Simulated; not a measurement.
# Point defects in YN

Consider an 8-atom supercell of YN in the rock salt structure (space group Fm-3m, No. 225; a = 4.906 Å) at its relaxed geometry.

One neutral defect a cell, atoms relaxed at fixed cell.

The values are results of PBE (PAW, no spin-orbit coupling), earlier PAW set, not measurements.

| case | largest displacement of a host atom from its site in the perfect cell | pressure |
|---|---|---|
| perfect supercell | – | 0.0 GPa |
| N vacancy | 0.00 Å | 0.3 GPa |
| H interstitial (started 2.12 Å from the nearest host atom) | 0.08 Å | 2.8 GPa |
| Y on a N site (antisite), symmetric start | 0.00 Å | 21.2 GPa |

The magnetic state is the one reached from the starting moments. In so small a cell the defect repeats every few ångströms: this is an ordered compound, not a dilute defect. Each Y neighbour of the vacancy or antisite lies midway between the defect and its periodic image, so symmetry holds it in place: the 0.00 Å don't show that the neighbours of a dilute defect would stay put. The mesh was chosen for an insulator and is coarse for gapless cells. Defects with a symmetric start kept the site's symmetry and may sit on a saddle; the others started slightly shaken. Seeded moments were not kept for N vacancy and H interstitial (started 2.12 Å from the nearest host atom).
